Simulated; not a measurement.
Bulk modulus of graphite, C (P6₃/mmc, No. 194, 4 atoms in the cell; start COD 9011577) at several levels of theory

No measured value is used here.

```tsv
level (code)	value (GPa)	cell (Å³/atom)
LDA	28.2	8.61
PBE	1.49	11.54
PBEsol	7.73	9.53
r²SCAN	20.6	9.22
```

LDA, PBE, PBEsol, r²SCAN: the bulk modulus is −V dP/dV from two relaxed cells at ±2 % in volume. LDA, PBE, PBEsol, r²SCAN: the relaxation could not lower the start's symmetry, so the cell can be a saddle point above a distorted one. Each level is taken at its own relaxed cell. No dispersion correction was added, though van der Waals forces largely bind graphite's layers, so the spread in modulus and volume mostly shows how each functional treats the spacing between layers. Cutoffs differ between the levels. The program's density-functional and Hartree–Fock values are scalar-relativistic unless marked +SOC, with PAW data made under PBE.

The program is a quantum-chemistry and plane-wave code.
